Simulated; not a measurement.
# (CdS)9/(CdSe)1 zinc blende (110) superlattice on CdS (CdS and CdSe held in this type, which need not be the stable form)

A (110) superlattice of 9 layers of CdS and 1 of CdSe (both in the zinc blende type), in-plane lattice that of CdS; the cell holds Cd10S9Se1 (CdS and CdSe held in this type, which need not be the stable form).

Computed with PBE (plane waves to 420 eV, PAW). No spin–orbit coupling; PBE gaps are too small against experiment. Its k-point mesh 6×4×1, Fermi–Dirac width 0.01 eV.

* **period**: 21.15 Å
* **in-plane lattice vector**: 4.190 Å
* **strain of bulk CdSe held on this lattice, in plane and along the normal**: -4.36 %, then +4.48 %
* **PBE gap of the superlattice over the mesh and listed points off it**: 0.84 eV

```
CELL_PARAMETERS angstrom
      4.19022     0.00000     0.00000
      0.00000     5.92528     0.00000
      0.00000     0.00000    21.14715
ATOMIC_POSITIONS crystal
  Cd 0.00000 0.00160 0.00178
  S  0.50000 0.25016 0.00006
  Cd 0.50000 0.50122 0.09894
  S  0.00000 0.75047 0.10018
  Cd 0.00000 0.00162 0.19903
  S  0.50000 0.25161 0.19839
  Cd 0.50000 0.50097 0.29768
  S  0.00000 0.75102 0.29792
  Cd 0.00000 0.00123 0.39693
  S  0.50000 0.25133 0.39693
  Cd 0.50000 0.50097 0.49619
  S  0.00000 0.75102 0.49595
  Cd 0.00000 0.00162 0.59484
  S  0.50000 0.25161 0.59548
  Cd 0.50000 0.50122 0.69492
  S  0.00000 0.75047 0.69369
  Cd 0.00000 0.00160 0.79208
  S  0.50000 0.25016 0.79380
  Cd 0.50000 0.47836 0.89693
  Se 0.00000 0.75176 0.89693
```
